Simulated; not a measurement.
The parent structure is Cd in the hcp (Mg type) structure (space group P6_3/mmc, No. 194; a = 3.0294 Å, c = 5.7589 Å; relaxed with 0.1 eV smearing). Axes: x lies along a and z along c of the hexagonal cell.

Computed with PBE, PAW, 420 eV (without spin-orbit coupling).

Now apply this change: the cell is compressed by 2.00 % along z with no lateral relaxation; the atoms relax in the strained cell.

Q: Predict the stress tensor and what it implies for the stiffness.

A: Stress of the strained cell less that of the base (GPa, compression positive):
```
    0.6     0.0     0.0
    0.0     0.6     0.0
    0.0     0.0     0.8
```

Then −Δσ_ii/ε with ε = -0.0200 gives secant stiffness values (nonlinear terms included at this strain): C33 ≈ 42 GPa, C13 ≈ 32 GPa and C23 ≈ 32 GPa.

Whether these cells are dynamically stable was not tested.
